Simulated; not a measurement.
The slab is beta-cristobalite SiO2(111) with single silanols, 2x2 cell, lowest Si atoms H-capped and held; cell 10.3 x 10.3 Å at 60°; in-plane lattice constant set by hand; about 7 Å thick over the host's atoms, 24 atoms held. Method: PBE-D3(BJ) (plane waves to 420 eV, PAW). Sampling: 1x1x1 k points. The slab states were run without spin polarisation. No spin-orbit coupling. Slab thickness, cell and mesh are as stated and are not converged limits. All energies are electronic energies at 0 K, without vibrations. Each state was relaxed from one prepared geometry.

End state of this step: the surface fragment of SnCl4 exchanges a second ligand with a neighbouring O-H group. Atoms near the product:

```
atom     x (Å)   y (Å)   z (Å)
------  ------  ------  ------
O(21)    3.230   0.707   7.512
H(49)    2.728   0.738  11.068
O(52)    2.184   4.141   9.121
H(53)    2.563   3.355   9.547
O(54)    4.926  -0.444   9.240
H(55)    4.801   0.292   9.862
Sn(a0)   0.837  -2.544   9.880
Cl(a2)  -0.796  -3.554  11.158
Cl(a3)   3.456   1.827  11.105
Cl(a4)   2.280  -1.465  11.375
```

Task: What energy does it take to move HCl into the gas, one a cell, with the surface relaxed behind it, and what are its closest contacts before it leaves?

Result: 0.23 eV. Its closest contacts to the rest of the cell: H(49)...Cl(a4) 2.27 Å, Cl(a3)...H(53) 2.36 Å, Cl(a3)...H(55) 2.39 Å.

The cristobalite slab is an idealised model of a hydroxylated silica surface, not a relaxed bulk phase.
